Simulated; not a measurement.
## The (111)A surface of zinc-blende GaAs, Ga-terminated, 2x2 with 3 F on 4 top atoms (bottom of the slab: 3 H on 4 bottom sites)

Computed with r2SCAN, at the PBE geometry (plane waves to 500 eV, PAW).

Set-up: 38 atoms, 14.1 Å thick at the start with caps and adatoms; mesh 3x3x1; 0.025 eV smearing; dipole correction on; single point; on the structure that PBE left under its start's symmetry; no spin, no spin-orbit, no U. It is one candidate, not shown to be the stable structure of the face.

The gap of the slab on its k-mesh is 1.12 eV and the highest filled level below the top vacuum level is 8.00 eV. The cost is about 13 core-minutes (a rough figure).
